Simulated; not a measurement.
Starting structure for Ni on the 1x1 (101) surface of anatase TiO2 (cut with top plane O), one in a 2x1 cell, started at the site 'bridge O-O-O (span 3.8 Å)'.

Host crystal: anatase TiO2, with a band gap (PBE, scalar-relativistic without spin-orbit coupling).

```yaml
crystal:
  lattice:
    - [7.59752, 0.00000, 0.00000]
    - [1.89938, 5.20899, 0.00000]
    - [0.00000, 0.00000, 28.50000]
  atoms:
    - { symbol: O, position: [0.14089, 0.43645, 0.33526] }
    - { symbol: O, position: [0.64089, 0.43645, 0.33526] }
    - { symbol: Ti, position: [0.06428, 0.74287, 0.36727] }
    - { symbol: Ti, position: [0.56428, 0.74287, 0.36727] }
    - { symbol: O, position: [0.28898, 0.84409, 0.35911] }
    - { symbol: O, position: [0.78898, 0.84409, 0.35911] }
    - { symbol: O, position: [0.46828, 0.12690, 0.38395] }
    - { symbol: O, position: [0.96828, 0.12690, 0.38395] }
    - { symbol: Ti, position: [0.19890, 0.20438, 0.38398] }
    - { symbol: Ti, position: [0.69890, 0.20438, 0.38398] }
    - { symbol: O, position: [0.11103, 0.55589, 0.41952] }
    - { symbol: O, position: [0.61103, 0.55589, 0.41952] }
    - { symbol: O, position: [0.21927, 0.12291, 0.45736] }
    - { symbol: O, position: [0.71927, 0.12291, 0.45736] }
    - { symbol: Ti, position: [0.13521, 0.45918, 0.48977] }
    - { symbol: Ti, position: [0.63521, 0.45918, 0.48977] }
    - { symbol: O, position: [0.36508, 0.53967, 0.49123] }
    - { symbol: O, position: [0.86508, 0.53967, 0.49123] }
    - { symbol: O, position: [0.04246, 0.83018, 0.50877] }
    - { symbol: O, position: [0.54246, 0.83018, 0.50877] }
    - { symbol: Ti, position: [0.27233, 0.91067, 0.51023] }
    - { symbol: Ti, position: [0.77233, 0.91067, 0.51023] }
    - { symbol: O, position: [0.18826, 0.24694, 0.54264] }
    - { symbol: O, position: [0.68826, 0.24694, 0.54264] }
    - { symbol: O, position: [0.29651, 0.81396, 0.58048] }
    - { symbol: O, position: [0.79651, 0.81396, 0.58048] }
    - { symbol: Ti, position: [0.20863, 0.16547, 0.61602] }
    - { symbol: Ti, position: [0.70863, 0.16547, 0.61602] }
    - { symbol: O, position: [0.43926, 0.24295, 0.61605] }
    - { symbol: O, position: [0.93926, 0.24295, 0.61605] }
    - { symbol: O, position: [0.11856, 0.52576, 0.64089] }
    - { symbol: O, position: [0.61856, 0.52576, 0.64089] }
    - { symbol: Ti, position: [0.34325, 0.62698, 0.63273] }
    - { symbol: Ti, position: [0.84325, 0.62698, 0.63273] }
    - { symbol: O, position: [0.26665, 0.93341, 0.66474] }
    - { symbol: O, position: [0.76665, 0.93341, 0.66474] }
    - { symbol: Ni, position: [0.01665, 0.93341, 0.69211] }
```

Calculation: PBE (plane waves to 420 eV, PAW).

Slab: 37 atoms, 9.4 Å thick at the start under the adsorbate (thin: gaps and levels are the slab's own); k 3x4x1, smearing 0.01 eV, dipole-corrected; 14 atoms held, the rest relaxed; no symmetry held; spin-polarised, no spin-orbit, no U, no dispersion correction. Held atoms (counted from 1): 1, 2, 3, 4, 5, 6, 7, 8, 9, 10, 11, 12, 13, 14.

### Question
Which atoms move most when this structure relaxes, how far, and what energy is gained?

### Answer
the energy falls by 1.13 eV. The run ends with a moment of 0.0 μB a cell. At the end it is bonded to 2 O + 4 Ti. In PBE it is, or lies within 0.03 eV of, the lowest of the starts that converged. Moves over a fifth of the largest (Å, atoms counted from 1):

```
atom     Δx    Δy     Δz
----  -----  ----  -----
Ni37   0.02  0.12  -0.69
O30   -0.01  0.22  -0.27
O36    0.07  0.15   0.11
```

Path of the relaxation:

| step | E − E_final (eV) | largest force component (eV/Å) |
|---|---|---|
| 1 | 1.134 | 2.164 |
| 2 | 0.780 | 1.407 |
| 4 | 0.126 | 0.623 |
| 5 | 0.055 | 0.306 |
| 7 | 0.007 | 0.134 |
| 8 | 0.002 | 0.107 |
| 11 | 0.000 | 0.040 |
| 13 | 0.000 | 0.014 |
